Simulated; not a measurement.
The reference is GaP in the zinc blende structure (space group F-43m, No. 216; a = 5.4386 Å).

Structures relaxed with PBEsol/PAW, scalar-relativistic without spin-orbit coupling.

Base:

Simulated powder pattern, Cu Kα1, λ = 1.54056 Å (kinematic, ideal powder, no thermal factors, no anomalous dispersion; the 8 strongest lines at most, above 2 %, up to 2θ = 90°):

```
2θ (°)  I/Imax (%)    hkl
------  ----------  -----
28.40          100  (111)
32.91           14  (200)
47.23           61  (220)
56.04           42  (311)
69.02          9.4  (400)
76.25           16  (331)
78.60          4.4  (420)
87.87           20  (422)
```

The change: the cell is scaled by 1.0100 in all directions, atoms relaxed at fixed cell.

Task: Where do the lines fall after the change?

Result: 
Simulated powder pattern, Cu Kα1, λ = 1.54056 Å (kinematic, ideal powder, no thermal factors, no anomalous dispersion; the 8 strongest lines at most, above 2 %, up to 2θ = 90°):

```json
[
 {"2θ (°)": "28.11", "d (Å)": "3.171", "I/Imax (%)": "100", "hkl": "(111)"},
 {"2θ (°)": "32.58", "d (Å)": "2.746", "I/Imax (%)": "14", "hkl": "(200)"},
 {"2θ (°)": "46.74", "d (Å)": "1.942", "I/Imax (%)": "61", "hkl": "(220)"},
 {"2θ (°)": "55.43", "d (Å)": "1.656", "I/Imax (%)": "43", "hkl": "(311)"},
 {"2θ (°)": "68.24", "d (Å)": "1.373", "I/Imax (%)": "9.4", "hkl": "(400)"},
 {"2θ (°)": "75.36", "d (Å)": "1.260", "I/Imax (%)": "17", "hkl": "(331)"},
 {"2θ (°)": "77.68", "d (Å)": "1.228", "I/Imax (%)": "4.4", "hkl": "(420)"},
 {"2θ (°)": "86.78", "d (Å)": "1.121", "I/Imax (%)": "20", "hkl": "(422)"}
]
```

The indices refer to the base's conventional cell; one index is shown for lines that coincide.

The cells carry an imposed strain or load. Whether these cells are dynamically stable was not tested.
